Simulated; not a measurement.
System: Te vacancy in monolayer 1H MoTe2 (neutral cell). The step: one Te atom jumps into the vacancy from a nearby Te site; the atom moves 3.29 Å along (-0.93, 0.00, 0.00) of the unit cell; the moving atom starts with neighbours Mo at 2.72, Mo at 2.74, Mo at 2.77; Te at 3.42, Te at 3.44 Å and ends with Mo at 2.72, Mo at 2.74, Mo at 2.77; Te at 3.42, Te at 3.44 Å. DFT values are from the program (plane-wave PAW, 420 eV unless said) in a cell of 48 host sites, spin-restricted, static, with no finite-size correction. The charge state is imposed; whether it is stable for some Fermi level was not computed. Forms of the defect that were not tried may lie lower. For the PBE band: the saddle point's order was not checked, and it lies on a symmetry element of the cell, where a band can be held.

| Level | Forward barrier (eV) | Cost of the band or of the saddle's single point |
|---|---|---|
| PBE, the Γ point alone, band relaxed | 1.66 | very roughly 2.6 core-hours |
| PBE, a 2×2×1 k-point mesh through Γ, same geometries | 1.62 | roughly 16 core-minutes |
| r2SCAN at 500 eV, the Γ point alone, same geometries | ___ | around 10 core-minutes (rough) |

**Question.** What belongs in the gaps?

**Answer.** 
- r2SCAN at 500 eV, the Γ point alone, same geometries, Forward barrier (eV): 1.81

The program is an electronic-structure code.
